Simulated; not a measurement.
End structure of the (100) surface of cubic SrTiO3 (a phase of room or higher temperature, not the 0 K ground state) in its 1x1 cell (cut with top plane O + Sr, bottom plane O + Sr), relaxed from an ideal cut (the real face may reconstruct), outermost plane spacing 1.97 Å in the ideal cut (one of several cuts of this face), with 1 Sr, 1 O a cell over the bulk's ratio, from a spin-polarised start:

```xyz
17
Lattice="3.9368 0.0000 0.0000 0.0000 3.9368 0.0000 0.0000 0.0000 28.0000" Properties=species:S:1:pos:R:3 pbc="T T T"
O      1.9684     1.9684     8.0816
Sr     0.0000     0.0000     8.3026
O      0.0000     1.9684    10.0416
O      1.9684     0.0000    10.0416
Ti     1.9684     1.9684     9.9978
O      1.9684     1.9684    12.0317
Sr     0.0000     0.0000    12.0766
O      0.0000     1.9684    14.0000
O      1.9684     0.0000    14.0000
Ti     1.9684     1.9684    14.0000
O      1.9684     1.9684    15.9683
Sr     0.0000     0.0000    15.9234
O      0.0000     1.9684    17.9584
O      1.9684     0.0000    17.9584
Ti     1.9684     1.9684    18.0022
O      1.9684     1.9684    19.9184
Sr     0.0000     0.0000    19.6974
```

Set-up: 17 atoms, O10Sr4Ti3, 11.8 Å thick at the start; mesh 7x7x1; 0.025 eV smearing; dipole correction on; all atoms relaxed; held to the start's symmetry, so lower structures may exist; spin-polarised from one start with parallel moments (other orders not tried), no spin-orbit, no U. The starting moment vanished.

Predict the ionisation potential (bulk valence edge below the top vacuum level) from PBE.

4.00 eV
